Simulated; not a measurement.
**Point defect Ga vacancy + O vacancy in beta Ga2O3**

All values below come from PBE, PAW (plane waves to 420 eV). Cell: 120 sites, 1×3×2 repeats of a cell of 20 atoms; final energies on a 2×2×2 shifted mesh. Sites at the start: the Ga(1) site; O(2) 1.86 Å away. Finite-size correction: monopole term and site-potential alignment. Dielectric constants: PBE linear response of the host. Host gap at this level: 2.01 eV. A cell of this size leaves errors of a few tenths of an eV. The semilocal functional narrows the gap, so deep levels can fall outside it. Spin–orbit coupling is left out. Each state is the lowest found from its start.

Formation energies E_f are given with the Fermi level at the valence-band maximum. Chemical conditions: Ga-rich (Δμ(Ga) = 0.00 eV, Δμ(O) = -3.04 eV; only phases computed here count, gases as isolated molecules at 0 K); O-rich (Δμ(Ga) = -4.56 eV, Δμ(O) = 0.00 eV; only phases computed here count, gases as isolated molecules at 0 K). Reference phases: Ga: alpha gallium, O: O2 molecule in a box.

The name describes the start.

Charges with a result: +1, 0, −1. Others weren't obtained, and one of them could lie lower, also by skipping a charge.

```json
[
 {"charge": "+1", "moment (μB)": "2.0", "point group": "Cs", "largest move off a lattice site (Å)": "0.26", "image correction with alignment (eV)": "-0.17", "E_f, Ga-rich (eV)": "4.72", "E_f, O-rich (eV)": "3.21", "above the lowest spin state (eV)": "0.00"},
 {"charge": "+1†", "moment (μB)": "not spin-polarised", "point group": "–", "largest move off a lattice site (Å)": "0.26", "image correction with alignment (eV)": "-0.20", "E_f, Ga-rich (eV)": "–", "E_f, O-rich (eV)": "–", "above the lowest spin state (eV)": "0.43"},
 {"charge": "0†", "moment (μB)": "1.0", "point group": "–", "largest move off a lattice site (Å)": "0.26", "image correction with alignment (eV)": "0.16", "E_f, Ga-rich (eV)": "5.27", "E_f, O-rich (eV)": "3.75", "above the lowest spin state (eV)": "0.00"},
 {"charge": "0†", "moment (μB)": "1.0", "point group": "–", "largest move off a lattice site (Å)": "0.26", "image correction with alignment (eV)": "0.16", "E_f, Ga-rich (eV)": "5.27", "E_f, O-rich (eV)": "3.75", "above the lowest spin state (eV)": "0.00"},
 {"charge": "−1", "moment (μB)": "not spin-polarised", "point group": "Cs", "largest move off a lattice site (Å)": "0.26", "image correction with alignment (eV)": "0.43", "E_f, Ga-rich (eV)": "6.00", "E_f, O-rich (eV)": "4.48", "above the lowest spin state (eV)": "0.00"},
 {"charge": "−1", "moment (μB)": "0.0", "point group": "Cs", "largest move off a lattice site (Å)": "0.26", "image correction with alignment (eV)": "0.43", "E_f, Ga-rich (eV)": "6.00", "E_f, O-rich (eV)": "4.48", "above the lowest spin state (eV)": "0.00"}
]
```

† Not settled in this cell, so no level is given: charge 0: a level filled in part, a correction for the charge's moments that the other states lack.

Point groups are those of the whole cell at tolerances of 0.03 and 0.1 Å ("near" where only the looser one holds); none is given for unsettled states.

Starting moments that weren't kept: charge 0 began with 3 μB and ended with 1.0; charge −1 began with 2 μB and ended with 0.0.

Flagged in the runs: a host whose relaxation on this sampling wasn't shown to rest.

All states together cost very roughly 9 core-hours.
